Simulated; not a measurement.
An input (PBEsol (plane waves to 420 eV, PAW, no SOC)):

Input:
```yaml
crystal:
  lattice:
    - [3.0173820064, 0, 0]
    - [-1.5086910032, 2.5859529239, 0]
    - [0, 0, 3.1850722445]
  atoms:
    - { symbol: Ti, position: [0, 0, 0] }
    - { symbol: B, position: [0.3333333333, 0.6666666667, 0.5] }
    - { symbol: B, position: [0.6666666667, 0.3333333333, 0.5] }
basis: { ecutwfc: 420, ecutrho_ratio: 4, xc_grid: 2, fft_grid_basis: typed }
kpoints: { mp_grid: { grid: [13, 13, 10] } }
hamiltonian:
  xc: pbesol
  dispersion: none
  pseudopotentials: { kind: paw }
scf: { occupations: { method: fermi_dirac, width: 0.05 }, convergence: { dr2_threshold: 0.0000000003 } }
relax: { f_tol: 0.005, max_steps: 50 }
output: { forces: true, stress: true }
checkpoint: { write: state.ck, write_every: 1000 }
```

Q: Which set-up lines will the program print for symmetry, k-points, plane waves at Γ and bands?

A: Space group Cmmm (ITA 65) with 8 operations, k-points 294 of 1690, 471 plane waves at Γ, 13 bands.

Q: And the final pressure?

A: 3.07 GPa (compression positive).

For a metal this mesh is rough: anisotropic stresses are uncertain by several tenths of a GPa, and small strain energies follow. Each relaxation kept the symmetry of its starting cell; stability was not tested. Run without spin polarisation: TiB2.
